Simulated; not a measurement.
Start from TiAl (space group P4/mmm, No. 123; a = 2.8239 Å, c = 4.0746 Å; relaxed with 0.1 eV smearing). Axes: x, y, z lie along a, b, c of the conventional cell.

The values are results of PBE/PAW, spin-orbit coupling left out, earlier PAW set, not measurements.

Perturbation: the cell is stretched by 4.86 % along y with no lateral relaxation; the atoms relax in the strained cell.

Task: Predict the stress tensor and what it implies for the stiffness.

Result: Stress of the strained cell less that of the base (GPa, compression positive):
```
   -2.6     0.0     0.0
    0.0    -8.0     0.0
    0.0     0.0    -3.7
```

Then −Δσ_ii/ε with ε = 0.0486 gives secant stiffness values (nonlinear terms included at this strain): C22 ≈ 164 GPa, C12 ≈ 53 GPa and C23 ≈ 77 GPa.

As a check, the harmonic strain energy −½ V₀ Δσ:ε is 20 meV/atom; the computed energy rise is 21 meV/atom.

Whether these cells are dynamically stable was not tested. All final runs are without spin polarisation.
